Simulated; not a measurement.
Consider a 16-atom cell of (Al,Ga)As started in the zinc blende structure, site fractions Al 0.375, Ga 0.625, short-range order -0.07 in the first shell of the mixed sites (0 is random, a negative value favours unlike neighbours), space group R3m at the end, an ordered arrangement that its symmetry holds. Its start:

```xyz
16
Lattice="0.0005 5.7433 5.7433 5.7433 0.0005 5.7433 5.7433 5.7433 0.0005" Properties=species:S:1:pos:R:3 pbc="T T T"
Al    -0.0055    -0.0022    -0.0055
Ga     2.8736     2.8749     0.0035
Ga     2.8755     0.0041     2.8755
Al     5.7377     2.8664     2.8697
Ga     0.0035     2.8749     2.8736
Ga     2.8691     5.7405     2.8691
Al     2.8697     2.8664     5.7377
Ga     5.7467     5.7454     5.7467
As     1.4314     1.4286     1.4314
As     4.3199     4.3086     1.4372
As     4.3137     1.4423     4.3137
As     7.1747     4.3033     4.3005
As     1.4372     4.3086     4.3199
As     4.3068     7.1782     4.3068
As     4.3005     4.3033     7.1747
As     7.1804     7.1917     7.1804
```

The mixing enthalpy is taken against the end members in the zinc blende type, relaxed in the same cell and mesh.

Computed with PBE (plane waves to 420 eV, PAW). Spin–orbit coupling is left out; PBE gaps are too small against experiment. Its k-point mesh 4×4×4, Fermi–Dirac width 0.01 eV.

| end member | weight | volume per atom (Å³) | PBE gap (eV) |
|---|---|---|---|
| AlAs | 0.375 | 23.52 | 1.51 |
| GaAs | 0.625 | 23.70 | 0.16 |

Question: Predict the alloy's volume, bond lengths, mixing enthalpy and gap.

Answer: 
* **volume per atom**: 23.63 Å³
* **As–Ga bonds**: 2.488 Å on average, from 2.487 to 2.491 (20)
* **Al–As bonds**: 2.481 Å on average, from 2.480 to 2.482 (12)
* **mixing enthalpy per site of the mixed sublattice**: 5 meV
* **departure of the mean lattice parameter from Vegard's line**: under 0.15 %, inside the noise of the relaxations
* **PBE gap over the mesh and listed points off it**: 0.57 eV
